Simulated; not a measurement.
TiN: response to strain

Consider TiN in the rock salt structure (space group Fm-3m, No. 225; relaxed with 0.1 eV smearing).

```xyz
2
Lattice="0.0000 2.1237 2.1237 2.1237 0.0000 2.1237 2.1237 2.1237 0.0000" Properties=species:S:1:pos:R:3 pbc="T T T"
N      0.0000     0.0000     0.0000
Ti     2.1237     2.1237     2.1237
```

Cartesian axes are those of the cell as printed.

Strains are applied to the cell and any free atomic positions relax.

All numbers come from PBE, PAW, 420 eV (without spin-orbit coupling), earlier PAW set.

Candidates:
(a) strain tensor (xx, yy, zz, yz, xz, xy) = (+0.01, −1.08, −0.27, −1.64, −0.35, −0.10) %
(b) uniaxial strain ε_xx = −0.34 %
(c) isotropic strain +4.15 %

Notes on the quantities. energy relative to the base: free energy F.

**Question.** Order them by energy relative to the base, lowest first.

**Answer.** (b) uniaxial strain ε_xx = −0.34 % (+0.2 meV/atom), (a) strain tensor (xx, yy, zz, yz, xz, xy) = (+0.01, −1.08, −0.27, −1.64, −0.35, −0.10) % (+8.2 meV/atom), (c) isotropic strain +4.15 % (+112 meV/atom)

Stability against distortions was not tested. All final runs are without spin polarisation. An odd electron count without spin: TiN.
